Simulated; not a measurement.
Si on the 1x1 (101) surface of tetragonal HfO2 (a metastable polymorph) (cut with top plane O), one in a 2x1 cell, started at the site 'bridge Hf-O (span 2.0 Å)'

Host crystal: tetragonal HfO2, with a band gap (PBE, scalar-relativistic without spin-orbit coupling).

Computed with PBE (plane waves to 420 eV, PAW).

Model: 37-atom slab, 7.6 Å thick at the start under the adsorbate (thin: gaps and levels are the slab's own), 3x3x1 mesh, Fermi-Dirac 0.01 eV, dipole correction, 16 atoms held, the rest relaxed; no symmetry held; spin-polarised, ending with about 2.0 μB a cell; orders that need a larger cell were not tried, no spin-orbit, no U, no dispersion correction. At the end it is bonded to 2 Hf + O. In PBE this state lies 0.50 eV over the lowest of the starts that converged ('bridge O-O (span 4.0 Å)', where the adsorbate broke or entered a bond of the host).

```
Property                                                                                                                                                                   Value
---------------------------------------------------------------------------------------------------------------  ---------------------------------------------------------------
energy of the end state, in which the adsorbate broke or entered a bond of the host, against an atom of bulk silicon                                                  226 kJ/mol
change of the step from the bottom to the top vacuum level, against the clean slab                                                                                       0.53 eV
energy released by relaxation                                                                                                                                            1.38 eV
height of the binding atom over the mean of the host atoms within 0.3 Å of the top one                                                                                   1.390 Å
magnetic moment of the cell                                                                                                                                              2.00 μB
largest move of a host atom                                                                                                                                               0.57 Å
note                                                                                                             in the relaxation the adsorbate left its starting site by 1.3 Å
```

A negative adsorption energy means that the adsorbate is more stable on the surface than in its reference.
